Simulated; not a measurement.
Model: wurtzite AlN(10-10), 3x2 cell, 3 double layers, lowest double layer fixed; cell 9.3 x 10.0 Å; about 6 Å thick over its heavy atoms, 24 atoms held. Calculation: PBE-D3(BJ) (plane waves to 420 eV, PAW). k mesh 1 x 1 x 1. The slab states were run without spin polarisation. Slab thickness, cell and mesh are as stated and are not converged limits. No zero-point or entropy terms are included. Relaxed states are local minima reached from one prepared geometry each.

One TMA a cell is brought to wurtzite AlN(10-10). Relaxed result near the molecule:

| atom | x (Å) | y (Å) | z (Å) |
|---|---|---|---|
| N(12) | 0.007 | 6.822 | 7.183 |
| N(24) | 3.115 | 1.865 | 7.211 |
| Al(26) | 4.670 | 2.455 | 6.443 |
| N(27) | 4.642 | 4.354 | 6.377 |
| N(36) | 3.115 | 6.867 | 7.258 |
| Al(37) | 3.111 | 4.974 | 7.270 |
| N(60) | 6.222 | 6.822 | 7.182 |
| Al(a0) | 3.117 | 6.894 | 9.162 |
| C(a1) | 4.759 | 7.550 | 10.036 |
| H(a2) | 5.692 | 7.087 | 9.697 |
| H(a3) | 4.862 | 8.634 | 9.836 |
| H(a4) | 4.684 | 7.460 | 11.131 |
| C(a5) | 1.483 | 7.546 | 10.050 |
| H(a6) | 1.402 | 8.638 | 9.892 |
| H(a7) | 0.547 | 7.109 | 9.685 |
| H(a8) | 1.546 | 7.411 | 11.141 |
| C(a9) | 3.069 | 4.595 | 9.298 |
| H(a10) | 2.115 | 4.620 | 9.848 |
| H(a11) | 3.191 | 3.524 | 9.026 |
| H(a12) | 3.885 | 4.758 | 10.022 |

What is the energy change on arrival against the free TMA and the slab before, and how much of it is dispersion?

-2.91 eV (negative: bound); the D3 term gives -0.81 eV of it. Bonds to the surface: N(36)-Al(a0) 1.90 Å, Al(37)-C(a9) 2.06 Å. The methyl of C(a9) bridges Al(a0) and Al(37), and its bond to Al(a0) is stretched against the other two Al-C bonds. The Al(37)-Al(a0) distance of 2.70 Å is a contact across this bridge, not an Al-Al bond.

Here TMA is trimethylaluminium monomer, Al(CH3)3.
